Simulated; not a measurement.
Unnamed-code run on SnO (Pmn2_1, 4 atoms in the cell): self-consistent single point.

Method: PBEsol with spin-orbit coupling, PAW files made with PBE (plane waves; the unnamed code).

```
CELL_PARAMETERS angstrom
      3.42579     0.00000     0.00000
      0.00000     5.79382     0.00000
      0.00000     0.00000     4.31105
ATOMIC_POSITIONS crystal
  Sn 0.00000 0.23191 0.51314
  Sn 0.50000 0.76809 0.01314
  O  0.00000 0.89125 0.73686
  O  0.50000 0.10875 0.23686
```

Reference input (self-consistent single point, DFT, PBEsol, plane waves, PAW files made with PBE): basis.ecutwfc = 420 eV; kpoints.mp_grid.grid = 8 5 6; hamiltonian.xc = pbesol; hamiltonian.pseudopotentials = {kind: paw} (an earlier, softer set of the program's PAW files); scf.occupations.method = fermi_dirac; scf.occupations.width = 0.05 eV. This run's input differs from it in these lines:

Unnamed-code input:
```diff
@@ -16,3 +16,6 @@
   xc: pbesol
-  pseudopotentials: { paw: { folder: ./paw }, kind: paw }
+  pseudopotentials: { paw: { folder: ./paw }, kind: paw_fr }
+magnetization:
+  noncollinear: true
+  spin_orbit: true
 scf:
```

The program printed (abridged):

```
SCF iter   1: F=—  HF=-13025.790667 eV  |F-HF|=—  |Δ(HF+E_count)|=         —  Δρ=5.32e-2  dr2=2.80e0  dr2_m=0.00e0 (ungated)  ethr=3.10e-3  |M|=0.00e0 ∫|m|=0.00e0 μB  |m|>n=0.0e0 m-floor=0.0e0 τ_xc=0.0e0  β_m=0.30  ⟨swp⟩=7.3  Hψ=14982  notcnv=0
all-band conjugate gradients solve this SCF's bands
preconditioner: auto → Resta (q_TF=auto, 2.404 Å⁻¹)
   [... lines left out ...]
SCF iter   7: F=—  HF=-13025.149476 eV  |F-HF|=—  |Δ(HF+E_count)|=   2.43e-5  Δρ=3.14e-5  dr2=7.04e-7  dr2_m=0.00e0 (ungated)  ethr=5.45e-8  |M|=0.00e0 ∫|m|=0.00e0 μB  |m|>n=0.0e0 m-floor=0.0e0 τ_xc=0.0e0  β_m=0.95  ⟨swp⟩=3.0  Hψ=5150  notcnv=0  defer=185
SCF iter   8: F=-13025.149477 eV  HF=-13025.149477 eV  |F-HF|=3.82e-8  |Δ(HF+E_count)|=   7.53e-7  Δρ=1.02e-5  dr2=9.99e-8  dr2_m=0.00e0 (ungated)  ethr=2.50e-10  |M|=0.00e0 ∫|m|=0.00e0 μB  |m|>n=0.0e0 m-floor=0.0e0 τ_xc=0.0e0  ⟨swp⟩=12.6  Hψ=15423  notcnv=0
SCF 1 converged in 8 iterations: F = -13025.149477 eV  dr2 = 9.99e-8
Magnetization: |M| = 0.0000 μB,  M = (+0.0000, +0.0000, +0.0000) μB
Absolute magnetization: 0.0000 μB (∫|m|)
  site 0: m = (+0.0000, +0.0000, +0.0000) μB, |m| = 0.0000 μB  (R = 0.91 Å)
  site 1: m = (+0.0000, +0.0000, +0.0000) μB, |m| = 0.0000 μB  (R = 0.91 Å)
  site 2: m = (+0.0000, +0.0000, +0.0000) μB, |m| = 0.0000 μB  (R = 0.91 Å)
  site 3: m = (+0.0000, +0.0000, +0.0000) μB, |m| = 0.0000 μB  (R = 0.91 Å)
Free energy (F): -13025.149477 eV
Internal energy: -13025.149477 eV  (E = F + TS)
E sigma→0 (E₀):  -13025.149477 eV
Entropy (-TS):   -0.000000 eV (-0.000 meV/atom)
Fermi energy:    7.050847 eV
--- Forces (eV/Å), atoms counted from 1 ---
  atom   1  Sn     0.00000000    -1.14758903    -0.35994991
  atom   2  Sn     0.00000000     1.14758903    -0.35994991
   [... lines left out ...]
  atom   4  O      0.00000000    -0.16124460     0.35990642
--- Stress (GPa, compression-positive) ---
       -8.083327       0.000000       0.000000
        0.000000      -6.838551       0.000000
        0.000000       0.000000      -5.742686
  P = ⅓ Tr σ = -6.8882 GPa (-68.882 kbar)
  The stress holds the Pulay correction. Without it, at fixed plane waves, as pw.x and ABINIT print it: P = -7.0733 GPa
```

The run converged in 8 iterations. Against the reference run the pressure hardly changes (-6.86 to -6.89 GPa) and the largest force moves little (1.200 to 1.203 eV/Å).

The starting cell comes from a database of computed structures (which also holds hypothetical and non-ambient phases and stackings), without a prior relaxation at this level. Its lattice was rescaled by a random factor within 2.5 % of one. With a pressure of about -7 GPa the cell is away from its equilibrium volume at this level. Forces in this geometry exceed 1 eV/Å. The unnamed code's pressure includes its estimate of the finite-basis (Pulay) stress.

Cost on one core of a shared machine: roughly 50 s.
